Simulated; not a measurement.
Starting geometry of a relaxation of a model of amorphous Hf₁₈O₃₇Ca, as a machine-learned potential (CHGNet) left it. It is a model cell: composition and starting density were chosen by hand, and all elements were melted together.

```yaml
crystal:
  lattice:
    - [8.99280, 0.00000, 0.00000]
    - [0.00000, 8.99280, 0.00000]
    - [0.00000, 0.00000, 8.99280]
  atoms:
    - { symbol: Hf, position: [0.09382, 0.29279, 0.99160] }
    - { symbol: Hf, position: [0.44300, 0.32242, 0.88433] }
    - { symbol: Hf, position: [0.30422, 0.07167, 0.22490] }
    - { symbol: Hf, position: [0.18107, 0.73842, 0.46668] }
    - { symbol: Hf, position: [0.49673, 0.61318, 0.56877] }
    - { symbol: Hf, position: [0.63508, 0.50416, 0.13332] }
    - { symbol: Hf, position: [0.60683, 0.83834, 0.28606] }
    - { symbol: Hf, position: [0.19756, 0.27258, 0.59899] }
    - { symbol: Hf, position: [0.99638, 0.71694, 0.86529] }
    - { symbol: Hf, position: [0.40950, 0.71653, 0.94226] }
    - { symbol: Hf, position: [0.67412, 0.95832, 0.95707] }
    - { symbol: Hf, position: [0.79416, 0.35179, 0.74778] }
    - { symbol: Hf, position: [0.32744, 0.44190, 0.27749] }
    - { symbol: Hf, position: [0.83703, 0.64965, 0.53187] }
    - { symbol: Hf, position: [0.93315, 0.04067, 0.64951] }
    - { symbol: Hf, position: [0.51269, 0.00770, 0.62214] }
    - { symbol: Hf, position: [0.99602, 0.57854, 0.20263] }
    - { symbol: Hf, position: [0.95768, 0.94954, 0.23603] }
    - { symbol: O, position: [0.70729, 0.13363, 0.63824] }
    - { symbol: O, position: [0.15010, 0.06837, 0.65892] }
    - { symbol: O, position: [0.30791, 0.50382, 0.50484] }
    - { symbol: O, position: [0.46350, 0.56079, 0.78030] }
    - { symbol: O, position: [0.91884, 0.21127, 0.87059] }
    - { symbol: O, position: [0.52242, 0.62688, 0.31988] }
    - { symbol: O, position: [0.00144, 0.80205, 0.61295] }
    - { symbol: O, position: [0.81842, 0.43902, 0.23546] }
    - { symbol: O, position: [0.32000, 0.21737, 0.04546] }
    - { symbol: O, position: [0.63660, 0.72914, 0.05726] }
    - { symbol: O, position: [0.21021, 0.74578, 0.86577] }
    - { symbol: O, position: [0.21832, 0.35596, 0.81293] }
    - { symbol: O, position: [0.66461, 0.41508, 0.92689] }
    - { symbol: O, position: [0.00335, 0.51219, 0.98119] }
    - { symbol: O, position: [0.50828, 0.02032, 0.39088] }
    - { symbol: O, position: [0.51747, 0.87393, 0.81240] }
    - { symbol: O, position: [0.01816, 0.56935, 0.43916] }
    - { symbol: O, position: [0.12500, 0.38819, 0.19505] }
    - { symbol: O, position: [0.36710, 0.80376, 0.56525] }
    - { symbol: O, position: [0.58525, 0.14721, 0.91385] }
    - { symbol: O, position: [0.53074, 0.33828, 0.24740] }
    - { symbol: O, position: [0.21559, 0.64956, 0.26004] }
    - { symbol: O, position: [0.89434, 0.03957, 0.42880] }
    - { symbol: O, position: [0.83012, 0.74898, 0.31430] }
    - { symbol: O, position: [0.87414, 0.56696, 0.74087] }
    - { symbol: O, position: [0.16642, 0.92352, 0.33974] }
    - { symbol: O, position: [0.65196, 0.79313, 0.53759] }
    - { symbol: O, position: [0.74001, 0.00073, 0.17059] }
    - { symbol: O, position: [0.98011, 0.77999, 0.08096] }
    - { symbol: O, position: [0.96657, 0.28582, 0.59752] }
    - { symbol: O, position: [0.41659, 0.20386, 0.67630] }
    - { symbol: O, position: [0.08508, 0.09247, 0.12335] }
    - { symbol: O, position: [0.27496, 0.23264, 0.38433] }
    - { symbol: O, position: [0.43207, 0.90446, 0.12555] }
    - { symbol: O, position: [0.85317, 0.90615, 0.83344] }
    - { symbol: O, position: [0.68441, 0.46835, 0.55446] }
    - { symbol: O, position: [0.40519, 0.51210, 0.05421] }
    - { symbol: Ca, position: [0.72118, 0.23851, 0.38434] }
```

These are PBE, scalar-relativistic without spin-orbit coupling (plane waves to 420 eV, PAW) values and carry that method's errors. Sampling: the zone centre alone; Fermi-Dirac width 0.02 eV; no spin polarisation. The cell may change its shape at fixed volume.

Neighbours within Hf-Hf 3.34 Å, Hf-O 2.82 Å, Hf-Ca 3.61 Å, O-O 1.58 Å, O-Ca 2.90 Å, Ca-Ca 3.87 Å count as bonded. Two cations that share two anions don't count as bonded, nor two that share one unless they lie closer than Hf-Hf 3.25 Å, Hf-Ca 3.51 Å, Ca-Ca 3.77 Å.

### Question
What does the relaxation do?

### Answer
The energy falls by 14 meV/atom in 22 steps, and the largest force component goes from 0.36 to 0.009 eV/Å. Self-consistency was reached. Stress components of up to 0.5 GPa stay. Mean coordination at one set of cut-offs (metal atoms count anions alone where O, N, F or Cl are present): Hf 6.28 to 6.39, O 3.24 to 3.27, Ca 7.00 to 6.00.

### Question
Which 12 atoms move most, and how (Å, apart from the cell's own change and a common shift)?

### Answer

| atom | dx | dy | dz |
|---|---|---|---|
| O38 | -0.27 | -0.42 | -0.35 |
| O34 | 0.12 | -0.47 | -0.14 |
| O31 | -0.07 | -0.28 | 0.06 |
| Hf5 | 0.05 | 0.15 | 0.22 |
| O43 | -0.15 | 0.22 | 0.00 |
| O32 | -0.18 | -0.14 | -0.11 |
| Hf11 | 0.00 | -0.23 | -0.02 |
| O22 | -0.04 | -0.23 | 0.04 |
| O19 | 0.09 | 0.20 | 0.06 |
| O48 | 0.05 | 0.20 | 0.09 |
| O37 | 0.06 | 0.21 | -0.04 |
| O21 | 0.05 | 0.20 | 0.03 |
